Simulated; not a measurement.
Surface energy of the (21-30) surface of bulk hexagonal BN (AA') in its 1x1 cell (cut with top plane B + N, bottom plane B + N), outermost plane spacing 0.27 Å in the ideal cut, worked from total energies, which count from the potentials' own zero.

All values below come from PBE with D3(BJ) dispersion (plane waves to 420 eV, PAW).

Model: 60-atom slab, B30N30, 11.8 Å thick at the start, 4x4x1 mesh, Fermi-Dirac 0.025 eV, dipole correction, all atoms relaxed; symmetry of the start imposed; no spin, no spin-orbit, no U.

| quantity | value |
|---|---|
| slab, B30N30 | -16255.2291 eV |
| bulk cell, B2N2, on the slab's in-plane mesh | -1085.3723 eV |
| area of one face | 43.907 Å² |

Q: What surface energy follows, as the mean over the slab's two faces?

A: the slab holds N = 15 bulk cells, so E(slab) − N·E(bulk) = 25.355 eV. Divided by 2A = 87.81 Å² this is 288.7 meV/Å², and with 1 eV/Å² = 16.02 J/m², γ = 4.63 J/m².
